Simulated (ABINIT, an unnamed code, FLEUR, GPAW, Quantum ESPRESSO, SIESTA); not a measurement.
**One structure in several programs: Li2Se (Fm-3m, 3 atoms in the cell)**

Self-consistent single point.

```
CELL_PARAMETERS angstrom
      0.00000     2.97605     2.97605
      2.97605     0.00000     2.97605
      2.97605     2.97605     0.00000
ATOMIC_POSITIONS crystal
  Li 0.75000 0.75000 0.75000
  Li 0.25000 0.25000 0.25000
  Se 0.00000 0.00000 0.00000
```

Shared settings, as the unnamed code writes them: kpoints.mp_grid.grid = 2 2 2; scf.occupations.method = fermi_dirac; scf.occupations.width = 0.01 eV. Potentials and cutoffs stand in the table.

```
code                                                                                                                                model  pressure (GPa)  gap on the mesh (eV)           cutoff
----------------  -----------------------------------------------------------------------------------------------------------------------  --------------  --------------------  ---------------
GPAW                                                                                         PBE, GPAW PAW datasets PBE (gpaw-data 1.0.1)            4.18                 2.839           600 eV
Quantum ESPRESSO                                                                           PBE, GBRV 1.5 ultrasoft (PBE) pseudopotentials            3.78                 2.839            40 Ry
ABINIT                                                           PBE, norm-conserving pseudopotentials (PseudoDojo nc-sr-05 PBE standard)            3.75                 2.848            86 Ry
SIESTA            GGA PBE, numerical atomic orbitals DZP, PseudoDojo PBE standard norm-conserving potentials (rewritten from UPF to PSML)            3.73                 3.024      grid 400 Ry
unnamed                                                                                                            PBE, default PAW files            3.74                 2.847          default
FLEUR                                                                        PBE, all-electron FLAPW (FLEUR), scalar-relativistic valence               –                 2.989  Kmax 3.8 1/bohr
```

A dash marks a value that a program does not give, or that is left out as unsure.

Gaps are read on the mesh.

The spread over the programs that give each value: pressure within 0.45 GPa; gap on the mesh within 0.185 eV.

SIESTA uses small atom-centred bases, whose incompleteness enters pressures, forces and empty levels differently from a plane-wave cutoff. FLEUR treats all electrons, but the usual bases taken here (sphere radii, linearisation, local orbitals, empty states) were not tested for convergence, so the values are no reference for the others. The unnamed code's pressure is given at a fixed set of plane waves, as the other plane-wave codes print theirs. In the gap, SIESTA (by 0.181) and FLEUR (by 0.146) lie more than 0.12 eV from the median of the plane-wave programs.

On the base mesh (7 7 7) the same programs gave: the unnamed code pressure 0.96 GPa, gap on the mesh 3.097 eV; Quantum ESPRESSO pressure 0.99 GPa, gap on the mesh 3.091 eV; ABINIT pressure 0.98 GPa, gap on the mesh 3.098 eV; GPAW pressure 1.38 GPa, gap on the mesh 3.090 eV; FLEUR gap on the mesh 3.236 eV; SIESTA pressure 1.58 GPa, gap on the mesh 3.315 eV.

The values differ from the base mesh's, so the mesh still matters here: the table compares the programs at equal settings.

The starting cell comes from a database of computed structures (which also holds hypothetical and non-ambient phases and stackings), without a prior relaxation at this level.

Left out of this page: CP2K (on another mesh); Elk (not drawn, or without a comparable value).

Keys are those of the unnamed code.
